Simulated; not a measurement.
## Alloy series in VN

Start from VN in the rock salt structure (space group Fm-3m, No. 225; a = 4.117 Å).

The other end (x = 1) is TaN in the rock salt structure (space group Fm-3m, No. 225): 10.77 Å³/atom, gap zero; this end may not be an ambient phase.

Ta replaces a fraction x of V; each row is one arrangement (x, atoms in the cell, starting space group or random), fully relaxed.

Level of theory: PBE, PAW, cutoff 420 eV, without spin-orbit coupling, earlier PAW set.

```json
[
 {"Ta fraction x": "0", "volume per atom (Å³/atom)": "8.722"},
 {"Ta fraction x": "0.25 (Pm-3m, 8 atoms)", "volume per atom (Å³/atom)": "9.356"},
 {"Ta fraction x": "0.25 (R-3m, 8 atoms)", "volume per atom (Å³/atom)": "9.281"},
 {"Ta fraction x": "0.25 (I4/mmm, 8 atoms)", "volume per atom (Å³/atom)": "9.413"},
 {"Ta fraction x": "0.333 (P-3m1, 6 atoms)", "volume per atom (Å³/atom)": "9.464"},
 {"Ta fraction x": "0.333 (Immm, 6 atoms)", "volume per atom (Å³/atom)": "9.579"},
 {"Ta fraction x": "0.667 (Immm, 6 atoms)", "volume per atom (Å³/atom)": "?"},
 {"Ta fraction x": "1", "volume per atom (Å³/atom)": "10.765"}
]
```

Problem. Fit V(x) = (1 − x) V(0) + x V(1) − b x(1 − x) with the ends held (b = 0 is Vegard's rule) to the rows shown and predict the withheld row.

Solution. Least squares on the printed values gives b = -0.58 Å³/atom, against 10.085 Å³/atom from the straight line alone (largest residual 0.071 Å³/atom); this predicts 10.214 Å³/atom, and the run gives 10.233 Å³/atom, 0.019 higher.

The magnetic state is the one reached from the starting moments; the real material's order can differ, and small cells can't hold many antiferromagnetic ones. Each cell is one ordered arrangement of few atoms, which overstates ordering effects compared with a random alloy. Whether these cells are dynamically stable was not tested. Seeded moments were not kept for x(Ta) = 0.25, 8 atoms, Pm-3m, the base, x(Ta) = 0.25, 8 atoms, R-3m and x(Ta) = 0.25, 8 atoms, I4/mmm and more. Spin-polarised in the final run: TaV3N4 in the I4/mmm arrangement only, and Ta2VN3; the other runs are not. This is not the structure that TaN has at room temperature and ambient pressure.
